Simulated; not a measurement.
Results of HSE06-D3(BJ) (PAW) for antifluorite Na₂S.

Numerical settings: plane-wave cutoff 460 eV, 8×8×8 k mesh, Fermi–Dirac smearing 0.01 eV, scalar-relativistic PAW data made under PBE.

Cell (relaxed at this level):

```
Na2S
1.0
    0.00000     3.18059     3.18059
    3.18059     0.00000     3.18059
    3.18059     3.18059     0.00000
Na S
2 1
Direct
  0.25000   0.25000   0.25000
  0.75000   0.75000   0.75000
  0.00000   0.00000   0.00000
```

Q: Estimate the bulk modulus, band gap and pressure derivative B′ of the bulk modulus that the calculation returns.

A: 
- bulk modulus = 35.6 GPa
- band gap = 3.79 eV (on the SCF k mesh) (direct)
- pressure derivative B′ of the bulk modulus = 4.3

Computed values are for the static lattice.

Cost on a shared machine: around 17 core-minutes (rough).
